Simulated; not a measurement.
Structure of liquid or glassy (it is in mid-quench) B60O90 (periodic cell): The frame is taken from the quench, at a set temperature of 1595 K (mean kinetic temperature of the ramp that ends there 1551 K), run with the CHGNet potential and a short-range wall. O atoms were pushed apart under 1.9 Å during the dynamics, to hinder bonds among them. The volume is set by the preparation, not predicted. It is a model cell: composition and starting density were chosen by hand, and all elements were melted together. The stretch lasted under a few ps.

```xyz
150
Lattice="12.3727 0.0000 0.0000 0.0000 12.3727 0.0000 0.0000 0.0000 12.3727" Properties=species:S:1:pos:R:3 pbc="T T T"
B      0.7199     2.9095     0.6020
B      1.8669     1.9928     9.6168
B      1.3511     7.9727     6.2305
B     11.6540     0.9179     9.9396
B      1.1266     7.4066    11.0777
B      5.1059    10.0667     4.4075
B      9.5782     2.5439     1.2427
B      6.4288    11.3697     2.8454
B     10.1636    10.5312     7.5628
B     10.0622     7.5289     4.0082
B      1.7973    12.0419     7.0727
B     11.0226     6.8268     2.0286
B      9.7556     7.2681     8.9998
B     12.3616     0.3169     5.6021
B     10.9089    11.4378     4.2609
B      1.8045     5.4558     5.8508
B      4.0160     4.8876    12.1630
B      7.5414     0.9313     5.4941
B      3.8577     9.0696     0.6916
B      0.1577     4.3658     7.0238
B     10.8843    11.0674     9.5575
B      5.3525     1.7031     5.1516
B      5.2226    12.3642    10.7487
B      3.6787     0.5478     8.8313
B      2.4935     7.0249     1.0721
B      4.4177     8.4997     9.1540
B      8.4366     1.0032     0.0408
B      3.8269     5.9768     5.2997
B     10.9225     3.2760    11.7529
B      7.7771     7.3496     4.7130
B      9.0181     9.0703     5.7689
B      1.8806     4.6992     0.7089
B      0.3880    10.0758     7.0480
B     10.1551     5.0448     7.7440
B      0.9649     0.2802     1.0397
B      5.3024     3.4609     1.2188
B     10.5693     4.1750     5.5439
B      7.4228     7.2139    11.5692
B      0.7526    11.5617     3.6062
B      6.4630     2.2097     7.1922
B      8.4735     8.9234    10.4047
B      2.4974    11.1845     1.6340
B      4.5406     0.0167     3.7048
B      9.0950    10.9923    11.6413
B     10.3517     3.0353     9.3735
B      5.0777     9.8718    11.2379
B      6.2057     1.7696    12.3301
B     11.6638     8.5676     9.9511
B      5.6742     3.5025     8.9098
B     11.9905     8.5311     0.2726
B      9.1276     3.2661     3.6944
B      8.6113     5.7151     1.1362
B      5.9413     5.2637    10.5140
B      5.1572     7.5583     4.2526
B      8.7685    12.0065     3.5138
B      3.1769     4.0086     9.0403
B      3.6489     7.6120     7.0025
B      2.4909     6.3649     9.5119
B      7.0343     4.1497     2.9301
B     11.3911    10.9188     0.4861
O      5.0160     9.5080     9.8987
O      1.8923     7.5444    12.1643
O     11.9931     3.9707     5.7268
O      6.5327     1.4015     4.5374
O      4.1701     6.5267     4.1345
O      8.8335     6.9373     4.0558
O      9.1753    10.0795    10.7465
O      6.2727     6.7288    10.8814
O      6.4942     2.5534     8.5089
O      7.5841     2.0926     0.1217
O     11.2680     9.7913     9.5091
O      8.2207     6.2610    12.2321
O      8.6184     8.0140     9.4153
O      5.2400    12.1431     2.4740
O      1.5063     4.4942     7.0366
O      2.5911     4.7533    11.8801
O      4.5156    11.9416     9.4525
O     10.2215     3.7377     4.3094
O      5.7771     1.2464    10.9690
O      9.9065     6.0767     1.8631
O      1.3654     6.7299     5.4897
O     11.1831     7.3883     3.2527
O      9.0660     2.5704     2.5524
O      5.5547    11.2769    11.4372
O     11.8068     7.3488     0.9358
O      6.5023     4.6056     9.4478
O      1.9397     3.3045     9.1061
O      4.3105     1.1709     4.3696
O      0.3338     8.8905     6.2994
O      4.6604     8.1840     7.7398
O     11.7313     9.6873     0.8228
O      0.7008     0.4311     6.7375
O      4.6368     8.7900     4.6635
O      9.3829     9.7719     6.8338
O      3.2415     7.7693     9.7427
O      5.4486     2.2988     6.3453
O     10.2196     3.5610     0.6936
O      9.8310     4.9812     6.3362
O     12.0378    10.7968     3.6504
O      1.4660    10.7702     7.3834
O     11.5848    11.8826    10.2941
O      3.2844    10.2032     1.0788
O      0.9385     0.1460     4.5317
O      9.9390     8.7748     4.7755
O      5.1137     9.0815    12.3698
O      3.1157     5.3216     9.2540
O      7.8328     8.4101     5.6458
O      2.3414     0.0344     0.8053
O      0.6294     1.3958    10.0205
O      2.1051     5.8633     1.5718
O      4.7300     4.9203    11.0769
O      2.9490     4.9891     5.3641
O      6.0105     3.4171     2.5380
O      7.7202    11.8451     2.6528
O      1.8905    11.0992     2.8891
O     10.2696     3.6422    10.6307
O     11.5430    10.4804     7.4620
O     12.3041     3.3845    11.8951
O      9.3822     6.0708     8.5683
O      1.1758     3.8604     1.3401
O      9.6569     1.2680     0.6517
O      0.7870     1.6522     1.0084
O     10.9904     0.1603     5.2096
O      3.1725     1.3806     9.9511
O      5.1858     2.1767     0.6441
O      4.3656     6.4362     6.4162
O      6.3002    10.2017     3.5769
O      9.8983    11.4858     8.6442
O      4.7513     4.6769     1.0246
O      4.3016     3.1517     8.7782
O      4.1944    11.1385     4.6184
O      1.2030     6.5749    10.1323
O     12.2968     8.3739    11.2183
O      6.4869     7.1539     4.1487
O      7.5351     1.1862     6.8348
O      7.5898     4.9121     1.9537
O     11.7182     5.0046     7.9346
O      2.4002     8.1185     7.0144
O     12.0595    12.0801     0.8167
O      7.5404     8.6575    11.4668
O      9.9756     3.6655     8.3629
O      7.7647     3.8436     4.0796
O      9.8991    11.3630     3.2809
O     10.5513     1.6360     9.5816
O      8.3229    12.1240    11.8440
O     10.1406    11.1909     0.0421
O      3.4879     7.9398     1.4821
O      2.9733     0.0221     7.5360
O      8.4842     0.0942     4.9580
O     11.0076     7.5767     9.4567
```

The numbers are results of PBE-D3(BJ), scalar-relativistic without spin-orbit coupling (plane waves to 420 eV, PAW), not measurements. Sampling: the zone centre alone; Fermi-Dirac width 0.1 eV; no spin polarisation.

**Question.** What static pressure (without the ions' kinetic part) does the frame have on this sampling and cutoff?

**Answer.** -1.46 GPa

**Question.** Give the forces on the atoms.

**Answer.** 
```
atom     Fx     Fy     Fz
----  -----  -----  -----
B1    -4.04  -3.45  -2.33
B2    -0.09   0.13   1.11
B3    -1.90  -2.19  -1.58
B4     1.26  -0.03  -0.17
B5     0.00   2.06   4.23
B6    -1.09   0.54  -1.85
B7     0.37  -1.62   2.20
B8    -0.14   0.91   0.51
B9     1.66   2.27   1.72
B10   -1.56   3.71   2.21
B11   -0.83   0.20   1.75
B12   -0.98   1.03  -2.07
B13   -1.72  -1.16   0.89
B14    0.85  -0.37  -2.14
B15    0.95   1.70  -2.33
B16   -0.50  -1.72   2.65
B17   -0.98  -1.43   1.15
B18   -0.30  -0.25  -1.88
B19    1.92  -1.24   2.07
B20   -2.76   1.81  -0.89
B21   -1.58   0.97  -1.89
B22    0.55  -1.17  -2.83
B23    0.01   0.14  -3.40
B24   -1.86  -3.45   2.28
B25    0.95   2.90  -1.85
B26   -2.15  -1.40  -0.99
B27    2.56  -1.70   0.05
B28    0.73  -0.13  -2.22
B29    0.06   3.20   1.74
B30   -3.69   3.16  -0.07
B31    0.62  -2.27  -1.75
B32    2.90   5.80   0.72
B33   -2.13  -1.28  -0.65
B34    1.78  -1.43   1.64
B35   -0.73   2.65  -3.06
B36    1.61  -0.74   5.28
B37    2.68   0.85   0.19
B38   -2.35  -0.51  -0.91
B39    2.48  -0.87   0.51
B40    3.26  -4.27   0.85
B41   -1.18   0.48   2.25
B42    0.32   0.77  -0.71
B43    0.65  -2.58   1.33
B44   -0.29   4.56   2.78
B45   -0.10  -1.42   3.50
B46    2.60   2.49  -0.84
B47    1.61  -1.34  -5.18
B48   -2.82   3.82   0.22
B49   -0.54   1.17   1.27
B50   -0.98  -2.19   1.02
B51   -3.38   3.14   0.33
B52   -0.77  -0.11   2.31
B53    0.30   4.13  -0.06
B54    0.32  -1.15   0.99
B55   -3.66   0.33   3.25
B56   -1.33  -4.30  -0.76
B57    4.19  -1.57   0.30
B58   -0.82   7.21   3.03
B59    2.53  -0.75   0.65
B60   -1.73   3.27   0.09
O61   -0.65  -1.65   0.04
O62    0.46  -0.14   1.74
O63   -1.32  -0.20   1.74
O64    2.12  -1.18   1.74
O65    1.57   1.49  -1.66
O66    1.73  -2.69  -1.40
O67   -1.39  -3.30  -3.58
O68    1.40  -2.93   0.01
O69    1.42  -1.03  -2.22
O70   -2.76  -1.34  -0.36
O71    2.01  -3.79   2.07
O72    0.77   0.18   2.30
O73    1.07   1.17   0.10
O74    0.53  -0.32   2.23
O75    0.36   2.72  -2.44
O76    1.66  -0.59   1.92
O77    0.60   3.64  -0.27
O78   -0.37  -1.35  -0.67
O79    0.31  -0.79   2.24
O80   -2.55  -1.25  -2.48
O81   -1.29   0.55   1.02
O82    0.28  -0.19   0.87
O83    0.83  -0.88  -1.24
O84   -1.07  -3.14   1.44
O85   -0.40  -0.55   0.11
O86   -2.90  -0.40   1.08
O87    0.77  -1.01   1.21
O88   -0.97   1.01   0.64
O89    1.05  -0.83  -0.44
O90   -0.42   1.94   3.97
O91    1.34  -1.17   0.38
O92   -1.49   1.64   0.20
O93    0.95  -0.01  -0.31
O94   -1.68   0.85   0.73
O95    0.54  -1.54  -1.43
O96   -2.79   1.65   0.48
O97    0.93   0.26  -2.17
O98   -0.70   0.12   0.64
O99   -1.90  -0.38   1.01
O100   1.05  -1.89  -0.47
O101   1.23   3.80   0.93
O102  -1.07   1.80   0.05
O103  -0.25   1.11   0.17
O104   2.15  -0.29  -0.51
O105  -3.24  -0.20  -0.16
O106   2.25  -1.78  -1.89
O107  -0.58  -0.89   0.58
O108  -1.80  -3.72   2.41
O109   0.87   0.34  -1.07
O110   0.07  -0.48  -0.52
O111   1.92  -0.21  -1.78
O112  -0.61  -2.06  -1.40
O113  -3.32  -1.25  -2.30
O114  -1.08   0.25  -0.75
O115  -0.03   0.26  -1.73
O116   0.40  -0.20   1.32
O117   0.41   0.98  -2.21
O118  -0.29  -1.62  -0.14
O119   1.61  -1.26  -2.52
O120   0.33   0.13   3.16
O121  -0.85   0.88  -0.17
O122  -0.05  -0.15   0.53
O123   1.90  -2.13   0.09
O124  -3.07  -0.73  -3.49
O125  -1.82   3.14   1.56
O126  -1.48   2.88   2.85
O127  -1.53   0.49   0.97
O128  -0.21  -2.22  -1.50
O129  -2.22  -0.16  -2.30
O130   0.64   4.28   0.54
O131   2.67   0.84  -2.12
O132   1.02  -2.49  -4.33
O133   2.26  -0.90  -0.36
O134  -0.01  -0.15   0.35
O135  -1.85   2.40  -0.08
O136   3.62   4.12  -4.33
O137  -0.12   0.62  -0.63
O138   2.02   0.35   1.19
O139   2.53  -0.97   0.80
O140   1.59  -2.52  -0.58
O141  -1.98   1.05  -3.81
O142   1.87  -0.60  -0.26
O143   1.20   0.11   1.47
O144   1.53  -0.92  -0.42
O145  -3.31   0.70  -1.37
O146   3.16  -1.24   2.11
O147  -0.93  -1.54  -1.26
O148   3.66   3.44   3.14
O149   0.72  -0.64  -2.70
O150   0.22  -2.65  -0.99
```
(forces in eV/Å)
